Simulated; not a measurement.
Here is the system:

```xyz
5
Lattice="3.9490 0.0000 0.0000 0.0000 3.9490 0.0000 0.0000 0.0000 3.9490" Properties=species:S:1:pos:R:3 pbc="T T T"
Pb     0.0000     0.0000     0.0000
Ti     1.9745     1.9745     1.9745
O      0.0000     1.9745     1.9745
O      1.9745     1.9745     0.0000
O      1.9745     0.0000     1.9745
```

No spin polarisation.

Level of theory: DFT with r2SCAN, PAW potentials and a 500 eV plane-wave cutoff, no SOC. Settings: 8×8×8 k-points, 0.05 eV Fermi–Dirac smearing.

Task: Predict the smallest direct gap, gap character and hole mass.

Result: 
- Smallest direct gap: 1.94 eV
- Gap character: indirect, X → Γ
- Hole mass (principal values): 0.25, 0.77, 0.77 mₑ

With Pb present, leaving out spin-orbit coupling can shift gaps and masses markedly. Masses are band curvatures over ±0.01 Å⁻¹ around the edge. The cell is cubic perovskite PbTiO₃, relaxed at −2 GPa (slightly stretched) with its symmetry held. It is not the tetragonal ferroelectric phase that is stable at ambient conditions, whose gap and masses differ. No spin polarisation where no moments were seeded.
